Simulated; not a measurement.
## Bi under a change: one layer a cell, next layer shifted by [1/2, 0], start C2/m

The reference is Bi in the A7 type structure (space group R-3m, No. 166; a = 4.473 Å, c = 11.280 Å (hexagonal axes)).

Modification: the layers are restacked (one layer a cell, next layer shifted by [1/2, 0], start C2/m; a/√3 is a third of the long diagonal of a hexagonal layer's cell, and shifts in brackets are in units of the in-plane vectors) and relaxed.

Method: PBEsol-D3(BJ), PAW, 420 eV (no spin-orbit coupling), earlier PAW set. k-mesh 14×14×8 (Γ-centred); smearing 0.05 eV (Fermi–Dirac), for the changed cell.

The volume per atom falls by 1.759 Å³, from 32.57 Å³ to 30.82 Å³ and the density grows by 0.61 g/cm³, from 10.65 g/cm³ to 11.26 g/cm³. The shortest interatomic distance rises by 10.3 pm, from 306.3 pm to 316.6 pm and the energy is nearly the same (to 0.01 eV only: unlike meshes or grids). The band gap is still zero. The restacked layers did not survive the relaxation: the cell ended in Cmcm, where flat atomic planes stand evenly 2.97 Å apart and the nearest neighbours across planes (3.17 Å) are as close as those within a plane (3.23 Å) or closer.

With Bi present, leaving out spin-orbit coupling can change the band edges. Whether these cells are dynamically stable was not tested.
